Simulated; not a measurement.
Functionals compared on the (0001) surface of WC-type WN in its 1x1 cell (cut with top plane W, bottom plane W), outermost plane spacing 1.45 Å in the ideal cut (one of several cuts of this face), with 1 W a cell over the bulk's ratio, in the program (plane waves, PAW). The structure was relaxed with PBE; the other rows are single points on it. Cutoff 420 eV.

Slab: 9 atoms, N4W5, 11.6 Å thick at the start; k 15x15x1, smearing 0.1 eV, dipole-corrected; all atoms relaxed; start symmetry kept, larger cells not searched; no spin, no spin-orbit, no U. These notes are the PBE run's.

```
functional  work function of the top face (eV)  rough cost of the single point
----------  ----------------------------------  ------------------------------
PBE                                       5.12                               –
LDA                                        [?]         roughly 29 core-seconds
PBEsol                                    5.23  around 30 core-seconds (rough)
RPBE                                      4.98  around 30 core-seconds (rough)
```

### Question
Some entries are withheld; supply them.

### Answer

- LDA, work function of the top face (eV): 5.42

The program is an electronic-structure code.
